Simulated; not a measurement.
## Response to strain in BaAg2GeS4

Consider BaAg₂GeS₄ (space group I-42m, No. 121; a = 6.8460 Å, c = 8.2794 Å). Axes: x, y, z lie along a, b, c of the conventional cell.

Strains are applied to the cell and any free atomic positions relax; under biaxial strain the out-of-plane vector relaxes too.

The values are results of PBE, spin-orbit coupling left out, not measurements.

```json
[
 {"biaxial strain, plane normal [001], relaxed out of plane (%)": "-3", "out-of-plane strain (%)": "6.24"},
 {"biaxial strain, plane normal [001], relaxed out of plane (%)": "-2.25", "out-of-plane strain (%)": "4.41"},
 {"biaxial strain, plane normal [001], relaxed out of plane (%)": "-1.5", "out-of-plane strain (%)": "?"},
 {"biaxial strain, plane normal [001], relaxed out of plane (%)": "-0.75", "out-of-plane strain (%)": "1.30"},
 {"biaxial strain, plane normal [001], relaxed out of plane (%)": "0", "out-of-plane strain (%)": "0.00"}
]
```

**Question.** Fit ε⊥ = −νε + γε² (strains in %) to the rows shown and predict the withheld row.

**Answer.** Least squares on the printed values gives ν = 1.61 (the biaxial Poisson response) and γ = 0.156 (largest residual 0.00 %); this predicts 2.77 %, and the run gives 2.73 %, 0.04 lower.

Stability against distortions was not tested.
